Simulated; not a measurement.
The parent structure is HfO₂ in the fluorite structure (space group Fm-3m, No. 225; a = 5.0438 Å). Axes: x, y, z lie along the cube axes.

Level of theory: PBEsol, PAW, cutoff 420 eV, spin-orbit coupling left out.

Strains are applied to the cell and any free atomic positions relax; under biaxial strain the out-of-plane vector relaxes too.

One change was made to it. Results:

```csv
quantity,base,after
energy relative to the base (free energy F),0 meV/atom,+17 meV/atom
"pressure (mean of the normal stresses, compression positive)",0.0 kbar,-80.0 kbar
```

Q: Name the change that was made.
(A) biaxial strain −2.50 %, plane normal [001], relaxed out of plane
(B) biaxial strain +0.50 %, plane normal [001], relaxed out of plane
(C) biaxial strain +2.00 %, plane normal [001], relaxed out of plane

A: C, biaxial strain +2.00 %, plane normal [001], relaxed out of plane. For comparison, the energy relative to the base in the other runs: biaxial strain +0.50 %, plane normal [001], relaxed out of plane gives +1.1 meV/atom; biaxial strain −2.50 %, plane normal [001], relaxed out of plane gives +28 meV/atom.

No phonon test of stability was made. This is not the structure that HfO2 has at room temperature and ambient pressure.
